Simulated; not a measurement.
# KRb2TlF6: element substitutions

The parent structure is KRb$_{2}$TlF$_{6}$ (space group Fm-3m, No. 225; a = 9.2803 Å; a cell from a computed database, its experimental status unchecked).

Each row replaces one element on all its sites; cell and atoms are relaxed.

All numbers come from r2SCAN, PAW, 500 eV (scalar-relativistic without spin-orbit coupling), earlier PAW set.

| variant | band gap | density | shortest interatomic distance |
|---|---|---|---|
| base | 4.49 eV | 4.39 g/cm³ | 2.158 Å |
| Rb → H | zero | 3.02 g/cm³ | 2.073 Å |
| Rb → Cs | 4.58 eV | 4.99 g/cm³ | 2.168 Å |
| F → Br | 1.88 eV | 3.77 g/cm³ | 2.741 Å |

The Rb → H row is a ferromagnetic metal with 3.1 μB per cell; the other rows were run without spin polarisation. Symmetry holds each H at the centre of the large Rb site, too far from F to form an H–F bond, and the zero gap belongs to this constrained structure. Other magnetic orders and H moved off-centre were not tried. Spin-orbit coupling, missing from the scalar runs, can matter with Tl. Whether these cells are dynamically stable was not tested. As relaxed here, KTlH2F6 is a hypothetical phase, not in the database extracts checked. For Cs2KTlF6 and KRb2TlBr6 in this form, whether it has been made was not checked.
